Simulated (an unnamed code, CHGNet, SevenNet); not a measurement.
## Lattice constant a of GaSe (R3m, No. 160, 4 atoms in the cell; start mp-11342; a measured phase of this formula has another space group) at several levels of theory

No measured value is used here.

```csv
level (code),value (Å)
CHGNet 0.3.0,3.827
SevenNet-0,3.821
SevenNet-l3i5,3.820
LDA (unnamed code),___
PBE (unnamed code),3.815
PBEsol (unnamed code),___
PBE-D3(BJ) (unnamed code),3.772
PBE-D4 (unnamed code),3.762
HSE06 (unnamed code),___
```

Task: What belongs in the gaps?

Result: 
- LDA (unnamed code), value (Å): 3.715
- PBEsol (unnamed code), value (Å): 3.747
- HSE06 (unnamed code), value (Å): 3.778

CHGNet 0.3.0, SevenNet-0, SevenNet-l3i5, LDA, PBE, PBEsol, PBE-D3(BJ), PBE-D4, HSE06: the relaxation could not lower the start's symmetry, so the cell can be a saddle point above a distorted one. K meshes differ between the levels. The unnamed code's density-functional and Hartree–Fock values are scalar-relativistic unless marked +SOC, with PAW data made under PBE.

Machine-learned potentials (CHGNet 0.3.0, SevenNet-0, SevenNet-l3i5) are trained on DFT data: a solid inside that data is no test of them.

A start named mp-… is a Materials Project structure, which need not be a measured phase.
